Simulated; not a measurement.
Antifluorite K2S, treated with r²SCAN+rVV10 (PAW).

Run with plane-wave cutoff 560 eV, 8×8×8 k mesh, Fermi–Dirac smearing 0.01 eV, scalar-relativistic PAW data made under PBE.

Energies at three volumes about the minimum:

```tsv
V (Å³/atom)	E − E_lowest (meV/atom)
32.535	0.91
33.199	0.00
33.863	0.85
```

Question: Fit a parabola by hand: where is the minimum, what lattice constant follows, and what is the bulk modulus?

Answer: Slopes: (0.00 − 0.91)/(33.199 − 32.535) = -1.370 and (0.85 − 0.00)/(33.863 − 33.199) = 1.280 meV/Å³. Curvature E″ = 2 × (1.280 − (-1.370))/(33.863 − 32.535) = 3.991 meV/Å⁶. From the middle of the first interval, the slope vanishes at V0 = 32.8670 − (-1.370)/3.991 = 33.210 Å³/atom. B = V0 E″ = 33.210 × 3.991 meV/Å³ × 0.1602 GPa per meV/Å³ = 21.2 GPa. With 12 atoms in the cube, a = (12 × 33.210)^(1/3) = 7.359 Å. The full Birch–Murnaghan fit to all volumes gives V0 = 33.199 Å³/atom and B0 = 21.3 GPa.

Measured, for comparison: lattice constant a 7.391 Å (temperature not stated, not corrected to a static lattice; as tabulated in Syrotyuk et al. (2015), arXiv:1510.06546).
